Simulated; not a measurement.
# rock-salt TaN (1 1 0) on tetragonal HfO2 (1 0 0), 2 Al on Ta sites at each interface (film strained to the substrate, started from cuts of the bulks and a machine-learned relaxation; slabs Hf24O48 and N24Ta20Al4, which can lie off the formulas)

A periodic stack without vacuum, rock-salt TaN (1 1 0) on tetragonal HfO2 (1 0 0), 2 Al on Ta sites at each interface (film strained to the substrate, started from cuts of the bulks and a machine-learned relaxation; slabs Hf24O48 and N24Ta20Al4, which can lie off the formulas): substrate slab Hf24O48, film N24Ta20Al4, surface cells [[1, -1], [3, 0]] and [[0, -2], [2, -2]], film strained by -0.1 and +3.2 %, outermost planes HfO/HfO and NTa/NTa as cut, which need not be the usual terminations and can put a slab off its formula.

The start was prepared with a machine-learned potential, and the result is one local minimum, with the in-plane cell held and forces under 0.04 eV/Å; the film can end far from its bulk form.

These are PBE (plane waves to 420 eV, PAW) values and carry that method's errors. Scalar-relativistic, without spin–orbit coupling; the runs are not spin-polarised; PBE gaps are too small against experiment. Its k-point mesh 5×3×1, Fermi–Dirac width 0.05 eV.

- interface area = 56.9 Å²
- period = 24.92 Å
- heights between the nearest atoms of the two slabs at the two interfaces = 1.31 and 1.18 Å
- Hf–Ta contacts across the interfaces within 1.22 times the sum of covalent radii = 13, mean 3.63 Å
- Al–Hf contacts across the interfaces within 1.22 times the sum of covalent radii = 6, mean 3.17 Å
- O–Ta contacts across the interfaces within 1.22 times the sum of covalent radii = 4, mean 2.27 Å
- Hf–N contacts across the interfaces within 1.22 times the sum of covalent radii = 3, mean 2.27 Å

```xyz
120
Lattice="6.3794 0.0011 -0.0768 6.1104 8.9188 0.2050 0.0338 1.2873 24.9694" Properties=species:S:1:pos:R:3 pbc="T T T"
Hf     5.1151     3.1313     0.9603
Hf     7.5121     6.1391     1.4512
Hf     9.0913     9.1173     1.6139
Hf     6.1256     8.8554     3.1245
Hf     1.6575     3.0348     2.8487
Hf     4.1810     5.8819     2.6879
O      4.4594     1.0069     0.0463
O      7.0002     4.0899     1.3678
O      9.3311     7.0311     1.3584
O      3.0870     2.3664     1.5777
O      4.7647     5.2337     0.6711
O      7.1450     8.3603     1.3786
O      6.2676     1.8896     2.2170
O      8.6418     5.1294     2.9162
O     10.4713     8.5273     3.0614
O      4.6656     3.9229     2.8790
O      6.1954     6.6052     2.9737
O      1.9777     0.7154     3.2346
Hf     4.9520     3.3252     4.8296
Hf     7.0092     6.1334     5.0628
Hf     9.3685     9.1428     5.0221
Hf     5.9100     9.2389     6.7745
Hf     1.8784     3.1136     6.4185
Hf     3.8051     6.1233     6.6306
O      5.0704     1.2525     4.8577
O      6.9151     3.8771     4.5850
O      8.8346     7.1736     5.0023
O      2.8758     2.6391     4.6748
O      4.7029     5.6256     4.7940
O      6.4340     8.2085     5.0298
O      6.3944     2.3585     6.7635
O      8.3588     5.1151     6.3333
O     10.4672     8.2155     6.6923
O      4.2442     3.8807     6.6288
O      6.1030     6.4320     6.8415
O      2.0531     0.7485     6.4506
Hf     4.9602     3.2076     8.5066
Hf     6.8389     6.1905     8.7596
Hf     8.9537     8.9962     8.5748
Hf     5.5061     9.1400    10.2714
Hf     1.7399     3.1047    10.0590
Hf     3.7373     5.9975    10.3772
O      4.6785     1.1006     8.2850
O      6.8171     4.1969     8.6217
O      8.6976     6.9392     8.2782
O      2.6606     2.7814     8.2743
O      4.5403     5.5025     8.5843
O      6.6591     8.5233     8.6397
O      6.2752     2.2009     9.9513
O      8.1800     5.3615    10.4752
O     10.1465     8.0347    10.0978
O      3.9864     3.6866    10.3358
O      5.9110     6.6778    10.5735
O      2.3094     1.0013    10.0884
Hf     4.5189     3.3426    12.3616
Hf     6.9673     6.1628    12.3224
Hf     8.7153     9.3624    12.3716
Hf     5.6029     9.2657    13.5731
Hf     1.2991     3.1980    13.8765
Hf     3.7221     6.6049    14.0992
O      4.5752     1.0613    11.7189
O      6.4990     4.2070    12.2579
O      8.7147     7.2606    12.5580
O      2.2455     2.5517    12.0897
O      4.0875     5.3801    12.3412
O      6.7372     8.8312    11.8958
O      5.7956     2.3208    13.6424
O      7.9652     5.2753    14.2038
O     10.0400     8.7969    14.1500
O      3.4031     3.4146    14.0712
O      5.6101     7.1088    13.5495
O      1.5157     0.7492    14.0636
N      4.2137     2.3350    16.2962
N      7.3919     2.7827    15.9919
N      7.2222     7.1077    16.2941
N     10.3997     7.1571    16.1699
N      5.6993     4.7753    17.6788
N      9.3783     4.7468    16.7572
N      8.6003     9.2215    17.5744
N     12.1426     9.2706    17.5162
N      7.4366     2.3815    19.0334
N      4.2572     2.4248    19.1685
N     10.3462     6.9070    19.1419
N      7.3209     6.9144    19.2895
N      9.0369     4.6740    20.6363
N      5.6416     4.6360    20.6019
N     11.9553     9.1341    20.7095
N      8.8011     9.1033    20.6471
N      4.3324     2.3476    22.1489
N      7.0294     2.3578    22.7242
N      7.2510     6.8260    22.2111
N      9.9468     6.8098    22.9136
N      5.7434     4.6765    23.7097
N      8.8964     4.4974    23.5894
N      8.8158     9.2837    23.6046
N     11.9883     8.9416    23.6319
Ta     5.8247     2.5618    17.6056
Ta     2.5118     2.7600    17.5026
Ta     8.8722     6.7822    17.5368
Ta     5.6291     7.0026    17.6902
Al     4.3073     4.0587    15.5170
Ta     7.2089     4.9522    16.2528
Al     7.2206     9.0587    16.0194
Ta    10.6734     9.2264    16.2055
Ta     2.5875     2.4496    20.6147
Ta     5.9492     2.4327    20.7186
Ta     5.5842     6.8658    20.7840
Ta     9.0017     6.8438    20.8824
Ta     7.3909     4.7160    19.1167
Ta     3.9906     4.7197    18.9056
Ta    10.4537     9.1394    19.0775
Ta     7.0999     9.0494    19.1252
Al     5.5488     1.8413    23.6972
Ta     2.5950     2.4288    23.3636
Al     8.4496     6.3506    23.9190
Ta     5.6319     6.8513    23.6614
Ta     4.1844     4.8224    22.2903
Ta     7.2965     4.4469    22.1474
Ta     7.2762     9.2051    22.3155
Ta    10.3749     8.7999    22.2704
```
